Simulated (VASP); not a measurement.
K2S: stress against strain

K2S (antifluorite, Fm-3m, 32.885 Å³/atom and stress up to 0.07 GPa in the relaxed cell, cube axes along x, y and z) under a strain ε along a cube axis (axis z), the other axes held. PBEsol in VASP (plane waves, PAW), 480 eV, 8×8×8 Γ-centred mesh, Gaussian smearing 0.05 eV; ions are relaxed, or left where forces stay under 0.02 eV/Å, within the symmetry of each cell. Stress is positive for a compressed cell.

Here s stands for strain and y for stress zz.

| strain (%) | stress zz (GPa) |
|---|---|
| -3.00 | ? |
| -1.50 | 0.62 |
| -1.00 | 0.44 |
| -0.50 | 0.25 |
| 0.00 | 0.07 |
| 0.50 | -0.11 |
| 1.00 | -0.29 |
| 1.50 | -0.47 |

Taking a straight line for y over the 7 complete rows: Means: s 0, y 0.073. About the means, the sum of products is -2.5450 and the sum of squares of s is 7.0000; the slope is their ratio. Least squares gives y = 0.073 - 0.3636·s. Residuals (row less fit): 0.002, 0.003, -0.005, -0.003, -0.001, 0.001, 0.002; standard error 0.003 (degrees of freedom: 5). The slope gives the elastic constant C11 = 36.4 ± 0.1 GPa (± standard error of the fit, which holds the terms cut off).

### Question
What does the fit predict for y at s = -3.00, and how far is the calculated value from it?

### Answer
y = 0.073 - 0.3636 × (-3.0) = 1.164 GPa. The calculation gives 1.20 GPa, 0.036 GPa above the prediction (2.2 % of the range of y in the table). The row lies outside the fitted rows, so this is an extrapolation. The scatter of the fitted rows lies at the last printed digit.

A polynomial of degree 2 through the 12 other runs of the series gives 1.19 there, so most of the miss is curvature that the fit leaves out. Rows are the converged runs of the series near zero and its far end, less any whose ions stayed unrelaxed beside relaxed ones; series whose fitted rows scatter by over a few per cent of the range, as at a crossing or softening among them, aren't shown in this form. Most that stay on the fit to the last digits aren't either.
